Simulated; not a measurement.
MgO under load (space group Fm-3m), r2SCAN, rigid bands. Condition of this run: hydrostatic pressure of 3 GPa (compression positive) (the target of the relaxation). Band gap 5.80 eV, N_c = 5.61e18 cm⁻³ and N_v = 2.89e20 cm⁻³ at 300 K, conductivity masses of 0.377 mₑ (electrons) and 2.26 mₑ (holes). Take k_BT = 0.02585 eV.

### Question
What thermal injection velocity √(2k_BT/πm) limits a ballistic channel?

### Answer
8.76e6 cm/s for electrons and 3.58e6 cm/s for holes, a ratio of √(m_h/m_e) = 2.45, for dilute carriers.

### Question
A film of it is 5 nm thick. Estimate the confinement energies in an infinite well.

### Answer
ħ²π²/(2m t²) = 0.376 eV·nm²/(m/mₑ × t²) gives 39.9 meV for electrons and 6.66 meV for holes, so the gap would widen to about 5.85 eV. Finite barriers and nonparabolic bands lower this, and with several valleys or bands the heaviest mass along the normal sets the lowest level, not this average.

### Question
Find the intrinsic carrier density and the intrinsic Fermi level.

### Answer
n_i = √(N_c N_v) exp(−E_g/2k_BT) = 4.03e19 × exp(−112.18) = 7.7e-30 cm⁻³. The level lies (k_BT/2) ln(N_v/N_c) = 51 meV from mid-gap (positive towards the conduction band). Each 0.1 eV added to the gap lowers n_i by a factor of 6.9.

Rigid bands with the computed gap; masses take one relaxation time for all states. Spin-orbit coupling is left out. Geometry: cell and atoms relaxed with PBEsol.
